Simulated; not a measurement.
# How the volume per atom of 2HA TaS₂ (model structure) (like a known undistorted form, which takes a superstructure on cooling) moves with the method

No measured value is used here.

```
level (code)         value (Å³/atom)
-------------------  ---------------
LDA                   17.83
PBE                   22.52
PBEsol                18.92
PBE-D3(BJ)                …
PBE-D4                    …
rVV10                 19.81
```

### Question
What belongs in the gaps?

### Answer

- PBE-D3(BJ), value (Å³/atom): 18.46
- PBE-D4, value (Å³/atom): 18.96

Density-functional levels without +SOC have no spin–orbit coupling. K meshes differ between the levels. The program's density-functional and Hartree–Fock values are scalar-relativistic unless marked +SOC, with PAW data made under PBE.

A model structure was made by putting elements into a prototype or built by hand; here it ended with the formula and space group of a phase in our tables.
